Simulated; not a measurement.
Start from Ag in the fcc (Cu type) structure (space group Fm-3m, No. 225).

Space group Fm-3m (No. 225); a = b = c = 4.054 Å, α = β = γ = 90.00°

| atom | site | symmetry | x | y | z |
|---|---|---|---|---|---|
| Ag | 4a | m-3m | 0.0000 | 0.0000 | 0.0000 |
(The calculation used a cell of 1 atom; values per cell refer to that cell.)

The other end (x = 1) is Cu in the fcc (Cu type) structure (space group Fm-3m, No. 225): 11.32 Å³/atom, gap zero.

The values are results of an electronic-structure code, PBEsol, PAW, cutoff 420 eV, no spin-orbit coupling, not measurements.

For the base:

| Item | Result |
|---|---|
| Volume per atom | 16.66 Å³ |

It is then changed as follows: Cu replaces 75.0 % of the Ag, ordered in a cell of 4 atoms (starting symmetry Pmmm) and fully relaxed.

Tabulated Pauling electronegativity and covalent radius: Ag 1.93, 1.45 Å; Cu 1.90, 1.32 Å.

Starting cell:

```yaml
crystal:
  lattice:
    - [0.00000, -1.84945, -1.84945]
    - [-3.69890, 0.00000, 0.00000]
    - [0.00000, 3.69890, -3.69890]
  atoms:
    - { symbol: Cu, position: [0.00000, 0.00000, 0.00000] }
    - { symbol: Cu, position: [0.50000, 0.50000, 0.75000] }
    - { symbol: Ag, position: [0.00000, 0.00000, 0.50000] }
    - { symbol: Cu, position: [0.50000, 0.50000, 0.25000] }
```

### Question
What does the calculation give for the mixing energy and volume per atom after the change?

### Answer
The mixing energy is +0.08 eV/atom (to 0.01 eV only: unlike meshes or grids); the volume per atom shrinks by 3.935 Å³ (16.66 Å³ → 12.73 Å³).

Each cell is one ordered arrangement of few atoms, which overstates ordering effects compared with a random alloy. Stability against distortions was not tested. All final runs are without spin polarisation.
